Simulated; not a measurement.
Zinc blende GaN (metastable; the stable form is wurtzite) held on (001) cubic SiC takes an in-plane strain of -3.71 % and relaxes by +3.67 % along the normal; a/√2 of the free crystal is 3.216 Å.

Computed with PBE (plane waves to 420 eV, PAW). No spin–orbit coupling. Its k-point mesh 10×10×7, Fermi–Dirac width 0.01 eV.

**Question.** Find the Poisson ratio that this response implies and the critical thickness by Matthews and Blakeslee for 60° dislocations in a single layer, h = b (1 − ν/4) [ln(h/b) + 1] / [4π f (1 + ν)].

**Answer.** ε⊥/ε∥ = −2ν/(1 − ν) gives ν = 0.33 (an average over this finite strain, with about 0.1 % of mesh error in the strains). With b = a/√2 = 3.22 Å and f = 0.0371, iteration ends at h ≈ 10 Å. The formula is an equilibrium bound; grown layers often stay strained beyond it.
